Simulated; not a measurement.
## A computed series for Rh2Ge: response to strain

The parent structure is Rh2Ge (space group Pnma, No. 62; a = 5.515 Å, b = 4.052 Å, c = 7.653 Å). Axes: x, y, z lie along a, b, c of the conventional cell.

Strains are applied to the cell and any free atomic positions relax; under biaxial strain the out-of-plane vector relaxes too; under stress the whole cell relaxes.

Levels (PAW, earlier PAW set): PBE (420 eV, no spin-orbit coupling); r2SCAN (500 eV, no spin-orbit coupling).

The base cell above is that of PBE; each level relaxes its own structures.

```csv
case,"shortest interatomic distance, PBE","shortest interatomic distance, r2SCAN"
"biaxial strain −1.28 %, plane normal [001], relaxed out of plane",2.489 Å,…
"biaxial strain −1.04 %, plane normal [001], relaxed out of plane",2.490 Å,…
uniaxial strain ε_yy = −3.11 %,2.475 Å,2.451 Å
uniaxial strain ε_zz = +5.96 %,2.509 Å,2.481 Å
"uniaxial stress, 1 GPa tension along z",2.495 Å,…
tensor shear ε_xy = −3.47 %,2.485 Å,2.462 Å
tensor shear ε_xy = −2.20 %,2.498 Å,2.472 Å
"strain tensor (xx, yy, zz, yz, xz, xy) = (+1.22, −1.74, −2.23, −0.71, −1.73, −1.15) %",2.442 Å,…
```

**Question.** What belongs in the blanks?

**Answer.** 
- biaxial strain −1.28 %, plane normal [001], relaxed out of plane, shortest interatomic distance, r2SCAN: 2.465 Å
- biaxial strain −1.04 %, plane normal [001], relaxed out of plane, shortest interatomic distance, r2SCAN: 2.466 Å
- uniaxial stress, 1 GPa tension along z, shortest interatomic distance, r2SCAN: 2.469 Å
- strain tensor (xx, yy, zz, yz, xz, xy) = (+1.22, −1.74, −2.23, −0.71, −1.73, −1.15) %, shortest interatomic distance, r2SCAN: 2.420 Å

PBE lies above r2SCAN in every row, by 0.023 Å to 0.028 Å. They put the cases in the same order.

Without a gap, meshes like the base's 7×9×5 leave anisotropic stresses uncertain by several tenths of a GPa, and small strain energies with them. Stability under load was not tested beyond the relaxation. All final runs are without spin polarisation.
